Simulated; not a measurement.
System: F vacancy in InF3 (R-3c) (charge state +1). Method: PBE, PAW (plane waves to 420 eV).

Cell of 96 host sites held at the relaxed PBE lattice; the Γ point alone; Fermi-Dirac width 0.01 eV, spin-restricted; finite-size errors left in. Static, classical nuclei. The charge state is imposed; whether it is stable for some Fermi level was not computed. Forms of the defect that were not tried may lie lower.

Barriers: single points on a 2×2×2 k-point mesh shifted by half a step along c at the bands' geometries.

The step: a nearby F atom hops onto the vacant site. Atoms about the jump, Cartesian Å from the middle of the jump, before and after:

```tsv
atom	x0	y0	z0	x1	y1	z1
F1	0.27	-1.35	-0.02	-0.27	1.35	0.02
In2	1.00	-0.06	1.42	0.93	0.43	1.42
F3	-1.41	0.18	-2.35	-1.33	0.13	-2.37
F4	2.40	0.52	0.02	2.42	0.45	-0.02
F5	-0.83	-0.15	2.37	-0.80	-0.19	2.35
F6	-3.00	0.54	0.04	-3.07	0.47	0.02
In7	-2.24	1.82	-1.40	-1.98	1.76	-1.22
In8	0.82	-3.05	-1.22	0.93	-3.32	-1.40
```

Question: Predict the transition state.

Answer: 
```json
[
 {"atom": "F1", "x": "-0.09", "y": "-0.30", "z": "-0.22"},
 {"atom": "In2", "x": "0.96", "y": "0.16", "z": "1.42"},
 {"atom": "F3", "x": "-1.42", "y": "0.19", "z": "-2.58"},
 {"atom": "F4", "x": "2.61", "y": "0.54", "z": "0.16"},
 {"atom": "F5", "x": "-0.77", "y": "-0.06", "z": "2.58"},
 {"atom": "F6", "x": "-2.99", "y": "0.43", "z": "0.05"},
 {"atom": "In7", "x": "-2.10", "y": "1.67", "z": "-1.32"},
 {"atom": "In8", "x": "0.85", "y": "-3.13", "z": "-1.36"}
]
```
It lies 0.53 eV above the start and 0.53 eV above the end. The saddle point's order was not checked.
